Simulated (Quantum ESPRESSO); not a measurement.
## Parameter sweep on HoHg (P1, 2 atoms in the cell)

```
CELL_PARAMETERS angstrom
      3.66000     0.00000     0.00000
      0.00000     3.66000     0.00000
      0.00000     0.00000     3.66000
ATOMIC_POSITIONS crystal
  Ho 0.49682 0.50762 0.49486
  Hg 0.00318 0.99238 0.00514
```
Moments meant for the start (each program seeds them in its own way; μB, in the order of the atoms Ho Hg): 4.0 0.0.

Base run A: LDA (PZ), SSSP 1.1.2 efficiency (PBE) pseudopotentials in Quantum ESPRESSO, self-consistent single point.

Its settings: ecutwfc = 60 Ry; ecutrho = 480 Ry; occupations = smearing; smearing = cold; degauss = 0.0099958 Ry; nspin = 2; input_dft = pz; potentials = {Ho: Ho.GGA-PBE-paw-v1.0.UPF, Hg: Hg_ONCV_PBE-1.0.oncvpsp.upf}; K_POINTS = automatic 5 5 5 1 1 1; conv_thr = 1e-10 Ry; mixing_beta = 0.3.

The starting cell comes from a database of published, mostly measured structures (it also holds non-ambient and calculated ones), without a prior relaxation at this level. Its atoms were displaced at random from the sites of space group no. 221. With one magnetic atom in the cell only a parallel order is possible. With U or open f shells several self-consistent states can exist. The f electrons are in the valence without U or exact exchange, which can misplace them near the Fermi level. Spin-orbit terms, which matter for f shells, are left out. Without a gap this mesh is coarse (it stands for a supercell whose shortest vector is 18 Å).

ΔF is the free energy per atom less that of run A. A dash stands where there is no value to compare (another energy zero or no entropy term, no result, no spin, no clean gap, or a mesh too coarse for one). 

Run A gave: pressure (GPa) -2.38; largest force (eV/Å) 0.177; size of the net moment (μB/atom) 1.72; TS (meV/atom) -7.4; ending converged.

Runs:
- B: degauss = 0.000146997 Ry
- C: degauss = 0.000734986 Ry
- D: degauss = 0.0018375 Ry
- E: degauss = 0.0036749 Ry
- F: degauss = 0.0073499 Ry
- G: degauss = 0.011025 Ry

Q: What does run B change against A?

A: The free energy goes up by 3.1 meV/atom, the pressure goes from -2.38 to -2.53 GPa, the largest force stays at 0.177 eV/Å and the size of the net moment moves little (1.72 to 1.71 μB/atom).

Q: What does run G change against A?

A: The run ended unconverged after 100 iterations.

```json
[
 {"run": "A", "ΔF (meV/atom)": "0.00", "pressure (GPa)": "-2.38", "largest force (eV/Å)": "0.177", "size of the net moment (μB/atom)": "1.72", "TS (meV/atom)": "-7.4", "ending": "converged"},
 {"run": "B", "ΔF (meV/atom)": "3.1", "pressure (GPa)": "-2.53", "largest force (eV/Å)": "0.177", "size of the net moment (μB/atom)": "1.71", "TS (meV/atom)": "0.0", "ending": "converged"},
 {"run": "C", "ΔF (meV/atom)": "0.67", "pressure (GPa)": "-2.36", "largest force (eV/Å)": "0.177", "size of the net moment (μB/atom)": "1.71", "TS (meV/atom)": "0.0", "ending": "converged"},
 {"run": "D", "ΔF (meV/atom)": "0.56", "pressure (GPa)": "-2.34", "largest force (eV/Å)": "0.177", "size of the net moment (μB/atom)": "1.71", "TS (meV/atom)": "0.4", "ending": "converged"},
 {"run": "E", "ΔF (meV/atom)": "0.11", "pressure (GPa)": "-2.35", "largest force (eV/Å)": "0.177", "size of the net moment (μB/atom)": "1.71", "TS (meV/atom)": "0.8", "ending": "converged"},
 {"run": "F", "ΔF (meV/atom)": "-0.62", "pressure (GPa)": "-2.39", "largest force (eV/Å)": "0.177", "size of the net moment (μB/atom)": "1.71", "TS (meV/atom)": "0.4", "ending": "converged"},
 {"run": "G", "ΔF (meV/atom)": "–", "pressure (GPa)": "–", "largest force (eV/Å)": "–", "size of the net moment (μB/atom)": "–", "TS (meV/atom)": "–", "ending": "not converged"}
]
```
